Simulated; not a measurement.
A zone-centre phonon calculation of Ba (Cmcm, 2 atoms in the cell) with the program.

Method of the run: LDA (PW92), PAW files made with PBE (plane waves).

```yaml
crystal:
  lattice:
    - [2.15649, -3.91208, 0.00000]
    - [2.15649, 3.91208, 0.00000]
    - [0.00000, 0.00000, 7.26927]
  atoms:
    - { symbol: Ba, position: [0.64960, 0.35040, 0.75000] }
    - { symbol: Ba, position: [0.35040, 0.64960, 0.25000] }
```

Reference input (self-consistent single point, DFT, PBEsol, plane waves, PAW files made with PBE): kpoints.mp_grid.grid = 6 6 3; hamiltonian.xc = pbesol; hamiltonian.pseudopotentials = {kind: paw} (the program's default PAW files); scf.occupations.method = gaussian; scf.occupations.width = 0.272 eV. This run's input differs from it in these lines:

Input:
```diff
@@ -12,3 +12,3 @@
 hamiltonian:
-  xc: pbesol
+  xc: lda
   pseudopotentials: { paw: { folder: ./paw }, kind: paw }
@@ -16,6 +16,4 @@
   occupations: { method: gaussian, width: 0.272 eV }
-output:
-  forces: true
-  eigenvalues: true
-  stress: true
+phonons:
+  method: dfpt
```

Output (repeated stretches shortened):

```
SCF iter   1: F=—  HF=-11559.385874 eV  |F-HF|=—  |Δ(HF+E_count)|=         —  Δρ=3.51e-3  dr2=1.22e-2  ethr=3.10e-3  ⟨swp⟩=7.0  Hψ=4823  notcnv=0
all-band conjugate gradients solve this SCF's bands
automatic band count: the SCF goes on with 18 bands, as 14 were too few: they end inside the smearing window of the response
preconditioner: auto → Kerker (q_TF=auto, 2.017 Å⁻¹)
   [... lines left out ...]
SCF iter   6: F=—  HF=-11559.388791 eV  |F-HF|=—  |Δ(HF+E_count)|=   4.06e-7  Δρ=6.37e-6  dr2=1.17e-7  ethr=9.48e-9  ⟨swp⟩=2.9  Hψ=719  notcnv=0
SCF iter   7: F=—  HF=-11559.388791 eV  |F-HF|=—  |Δ(HF+E_count)|=   3.30e-8  Δρ=1.38e-6  dr2=1.51e-9  ethr=5.87e-10  ⟨swp⟩=3.0  Hψ=749  notcnv=0
SCF iter   8: F=—  HF=-11559.388791 eV  |F-HF|=—  |Δ(HF+E_count)|=  3.38e-10  Δρ=2.53e-7  dr2=5.56e-11  ethr=7.56e-12  ⟨swp⟩=2.7  Hψ=761  notcnv=0
SCF iter   9: F=-11559.388791 eV  HF=-11559.388791 eV  |F-HF|=3.64e-12  |Δ(HF+E_count)|=  4.73e-11  Δρ=2.94e-8  dr2=1.47e-12  ethr=1.00e-12  ⟨swp⟩=9.7  Hψ=2385  notcnv=0
SCF 1 converged in 9 iterations: F = -11559.388791 eV  dr2 = 1.47e-12
DFPT response loops at Γ: preconditioner auto → Kerker (q_TF=auto, 2.017 Å⁻¹) (partly filled bands, converged f_vac=0.000) …
Free energy (F): -11559.388791 eV
Internal energy: -11559.267767 eV  (E = F + TS)
E sigma→0 (E₀):  -11559.328279 eV
Entropy (-TS):   -0.121025 eV (-60.512 meV/atom)
Fermi energy:    5.840924 eV
--- Phonons (Γ-DFPT): 3 representative perturbations + reference, on 26 of 108 k-points (Σ response iterations 9) ---
  k mesh reduced under 4 symmetry operations, with k and −k counted as one. Each operation leaves every solved displacement unchanged or reverses it
  ASR residual: 1.626e-5 → 0.000e0 eV/Å²; symmetrization residual: 3.647e-14 eV/Å²
  ASR residual per site (eV/Å²): 1.63e-5 1.63e-5
  Γ frequencies (cm⁻¹): 0.00 0.00 0.00 26.76 37.45 67.34
  non-analytic LO–TO correction: not included (Born effective charges unavailable; polar crystals: no LO–TO splitting at Γ)
```

The run converged in 9 iterations. 

Summary of the result:
- Free energy E − TS (on the zero of these files) = -11559.3888 eV
- Fermi level (on the code's own zero) = 5.84 eV
- Zone-centre frequencies (cm⁻¹; negative means imaginary) = 0, 0, 0, 27, 37, 67

The starting cell comes from a database of computed structures (which also holds hypothetical and non-ambient phases and stackings), without a prior relaxation at this level. Its lattice was rescaled by a random factor within 2.5 % of one.
